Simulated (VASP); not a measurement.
**HfN: energy against the displacement of an atom**

HfN (rock salt, Fm-3m, 11.318 Å³/atom and stress up to 0.17 GPa in the relaxed cell, cube axes along x, y and z) under a displacement u of the N atom at (2.245, 2.245, 2.245) Å, one of 2 in the cell, and of all its periodic images, along (0, 0, 1). PBEsol in VASP (plane waves, PAW), 600 eV, 18×18×18 Γ-centred mesh, Methfessel-Paxton smearing 0.10 eV; the cell and the other atoms are held.

Here q stands for square of the displacement and y for E less E0.

```csv
square of the displacement (Å²),E less E0 (meV/cell)
0.0000,0.0
0.0004,2.4
0.0016,9.8
0.0049,30.4
0.0324,?
```

Taking a straight line for y over the 4 complete rows: Means: q 0.0017250, y 10.65. About the means, the sum of products is 0.092115 and the sum of squares of q is 1.4827e-5; the slope is their ratio. Least squares gives y = -0.07 + 6212·q. Residuals (row less fit): 0.07, -0.01, -0.07, 0.03; standard error 0.07 (degrees of freedom: 2). By the inversion symmetry of rock salt, the energy is the same for u and −u. Twice the slope is the force constant of this zone-centre displacement, 12.42 ± 0.04 eV/Å².

Task: Predict the withheld y at q = 0.0324 from the fit, and compare with the calculation.

Result: y = -0.07 + 6212 × 0.0324 = 201.20 meV/cell. The calculation gives 204.3 meV/cell, 3.10 meV/cell above the prediction (1.5 % of the range of y in the table). The row lies outside the fitted rows, so this is an extrapolation. From the scatter of the fitted rows alone, a prediction at this place has a standard error of 0.59 meV/cell, so the miss is 5.3 times that.

A polynomial of degree 2 through the 6 other runs of the series gives 203.0 there. In a metal these values are sensitive to mesh and smearing; energies are taken to zero smearing, stresses follow the free energy. For HfN: the electron count is odd and the run is not spin-polarised, which forces a metal. Rows are the converged runs of the series near zero and its far end, less any whose ions stayed unrelaxed beside relaxed ones; series whose fitted rows scatter by over a few per cent of the range, as at a crossing or softening among them, aren't shown in this form. Most that stay on the fit to the last digits aren't either.
